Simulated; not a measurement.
## CrI3: Cr vacancy, symmetric start

The parent structure is an 8-atom supercell of CrI₃ in the BiI3 type structure (space group R-3, No. 148; a = 6.656 Å, c = 18.622 Å (hexagonal axes); ferromagnetic; layered, stacked along the Cartesian z axis) at its relaxed geometry.

One thing is altered: a neutral Cr vacancy, symmetric start, atoms relaxed at fixed cell.

Level of theory: Kohn–Sham DFT with the PBEsol-D3(BJ) functional, run with PAW and 420 eV plane waves, spin-orbit coupling left out, earlier PAW set. Γ-centred 5×5×5 mesh, Fermi–Dirac width 0.01 eV.

```yaml
pressure: -3.0 GPa (base 0.0 GPa)
mean_distance_from_the_defect_site_to_its_nearest_host_atoms: 2.70 Å (base 2.67 Å)
```

The magnetic state is the one reached from the starting moments; the real material's order can differ, and small cells can't hold many antiferromagnetic ones. The cell is small, so the values are those of an ordered compound at a high defect concentration; dilute-limit values will differ. A case with no gap was solved on a k-mesh chosen for an insulator, which is coarse for it. The defect started on the symmetric site and kept its symmetry, so it may sit on a saddle. The defect cell is spin-polarised and ends with 1.1 μB.
